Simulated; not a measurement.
Starting structure for F on the 1x1 (100) surface of rock-salt HfC (cut with top plane C + Hf), one in a 1x1 cell, started at the site 'top Hf'.

```xyz
9
Lattice="3.2889 0.0000 0.0000 0.0000 3.2889 0.0000 0.0000 0.0000 26.0000" Properties=species:S:1:pos:R:3 pbc="T T T"
C      0.0000     0.0000     9.5041
Hf     1.6445     1.6445     9.6000
C      1.6445     1.6445    11.8315
Hf     0.0000     0.0000    11.8581
C      0.0000     0.0000    14.1685
Hf     1.6445     1.6445    14.1419
C      1.6445     1.6445    16.4959
Hf     0.0000     0.0000    16.4000
F      3.2889     0.0000    18.7760
```

Computed with PBE (plane waves to 420 eV, PAW).

Model: 9-atom slab, 7.0 Å thick at the start under the adsorbate (thin: gaps and levels are the slab's own), 8x8x1 mesh, Fermi-Dirac 0.1 eV, dipole correction, 4 atoms held, the rest relaxed; symmetry of the start imposed; no spin, no spin-orbit, no U, no dispersion correction. Held atoms (counted from 1): 1, 2, 3, 4.

Q: Which atoms move most when this structure relaxes, how far, and what energy is gained?

A: the energy falls by 1.72 eV. At the end it is bonded to Hf. In PBE it is, or lies within 0.03 eV of, the lowest of the starts that converged. Moves over a fifth of the largest (Å, atoms counted from 1):

| atom | Δx | Δy | Δz |
|---|---|---|---|
| Hf8 | 0.00 | 0.00 | 0.35 |
| F9 | 0.00 | 0.00 | -0.14 |
| Hf6 | 0.00 | 0.00 | 0.07 |

Path of the relaxation:

```tsv
step	E − E_final (eV)	largest force component (eV/Å)
1	1.725	5.330
2	0.353	3.305
4	0.011	0.638
5	0.003	0.225
6	0.000	0.037
7	0.000	0.005
```
